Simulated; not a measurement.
**Si, point defects**

Take a 16-atom supercell of Si in the diamond structure (space group Fd-3m, No. 227; a = 5.444 Å) at its relaxed geometry as the base.

One neutral defect a cell, atoms relaxed at fixed cell.

Computed with r2SCAN, PAW, 500 eV (without spin-orbit coupling), earlier PAW set.

```csv
variant,largest displacement of a host atom from its site in the perfect cell,pressure
perfect supercell,–,0.0 GPa
Li interstitial (started 2.22 Å from the nearest host atom),0.06 Å,1.2 GPa
"Si interstitial (started 2.36 Å from the nearest host atom), symmetric start",0.05 Å,3.2 GPa
H interstitial (started 2.22 Å from the nearest host atom),0.03 Å,0.4 GPa
Ge on a Si site,0.03 Å,0.6 GPa
Ti on a Si site,0.10 Å,2.7 GPa
```

Other magnetic orders, which the real material may have, were not ruled out. The cell is small, so the values are those of an ordered compound at a high defect concentration; dilute-limit values will differ. The mesh was chosen for an insulator and is coarse for the gapless case. Defects with a symmetric start kept the site's symmetry and may sit on a saddle; the others started slightly shaken. Starting moments died away, wholly or in part, for Li interstitial (started 2.22 Å from the nearest host atom), Si interstitial (started 2.36 Å from the nearest host atom), H interstitial (started 2.22 Å from the nearest host atom) and Ge on a Si site and more; another magnetic solution may exist.
